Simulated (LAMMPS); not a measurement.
Size effects in liquid Mo (melted from a bcc start) at 3190 K and zero pressure.

Level of theory: classical MD, pair style meam, file library.meam (library.meam-Mo); code LAMMPS.

```
atoms                  volume  first peak of g(r)                        D(Mo)        viscosity  rough cost (core-seconds per simulated ps)
-----  ----------------------  ------------------  ---------------------------  ---------------  ------------------------------------------
54       19.95 ± 0.02 Å³/atom  2.59 Å, height 2.6    (3.1 ± 0.4) × 10^-5 cm²/s                -                                        0.17
250      19.93 ± 0.02 Å³/atom  2.61 Å, height 2.4    (4.0 ± 0.1) × 10^-5 cm²/s  5.8 ± 0.3 mPa s                                         0.6
1024   19.929 ± 0.010 Å³/atom  2.62 Å, height 2.4  (3.51 ± 0.08) × 10^-5 cm²/s  4.8 ± 0.3 mPa s                                         2.0
```

Periodic images slow diffusion in small cells, by a term that falls as 1/L. These single runs don't resolve that trend: D is highest at 250 atoms, and the run with 1024 atoms was shorter (60 ps for D and the viscosity, against 240 ps for the others). The drop in D and viscosity from 250 to 1024 atoms shouldn't be read as a size effect. Costs are rough.

Caution: the potential MEAM library.meam-Mo is a first-neighbour MEAM set with a 4 Å cutoff, used here without a parameter file and away from the static properties it was fitted to.

Caution: a run this short can hold a crystal over, or a liquid under, the potential's own melting point, which these runs don't give.

Errors of D are the spread over four groups of atoms in one short run, and can be well below the true uncertainty.

The ± values are statistical; the model's systematic error is not in them.
